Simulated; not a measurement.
## TaN: response to strain

The parent structure is TaN (space group P-6m2, No. 187; a = 2.950 Å, c = 2.898 Å). Axes: x lies along a and z along c of the hexagonal cell.

Strains are applied to the cell and any free atomic positions relax; under biaxial strain the out-of-plane vector relaxes too; under stress the whole cell relaxes.

Computed with PBE, scalar-relativistic without spin-orbit coupling, earlier PAW set.

Notes on the quantities. energy relative to the base: free energy F.

```json
[
 {"case": "base", "energy relative to the base": "0 meV/atom", "shortest interatomic distance": "2.236 Å"},
 {"case": "biaxial strain −0.69 %, plane normal [001], relaxed out of plane", "energy relative to the base": "–", "shortest interatomic distance": "2.230 Å"},
 {"case": "biaxial strain +0.85 %, plane normal [001], relaxed out of plane", "energy relative to the base": "–", "shortest interatomic distance": "?"},
 {"case": "isotropic strain −2.67 %", "energy relative to the base": "+81 meV/atom", "shortest interatomic distance": "2.176 Å"},
 {"case": "isotropic strain −1.81 %", "energy relative to the base": "+36 meV/atom", "shortest interatomic distance": "2.196 Å"},
 {"case": "uniaxial strain ε_zz = +3.29 %", "energy relative to the base": "+28 meV/atom", "shortest interatomic distance": "2.267 Å"},
 {"case": "uniaxial stress, 1 GPa tension along x", "energy relative to the base": "+0.1 meV/atom", "shortest interatomic distance": "2.235 Å"},
 {"case": "uniaxial stress, 1 GPa compression along z", "energy relative to the base": "0.0 meV/atom", "shortest interatomic distance": "2.235 Å"},
 {"case": "uniaxial stress, 5 GPa tension along z", "energy relative to the base": "+1.2 meV/atom", "shortest interatomic distance": "2.241 Å"},
 {"case": "tensor shear ε_xy = +0.30 %", "energy relative to the base": "+0.3 meV/atom", "shortest interatomic distance": "2.233 Å"}
]
```

Q: What belongs in the blanks?

A: 
- biaxial strain +0.85 %, plane normal [001], relaxed out of plane, shortest interatomic distance: 2.244 Å

All cases were solved on the same Γ-centred 13 × 13 × 11 k-mesh. Beyond what the load breaks, stability against distortions was not tested. The final runs are not spin-polarised. This is not the structure that TaN has at room temperature and ambient pressure.
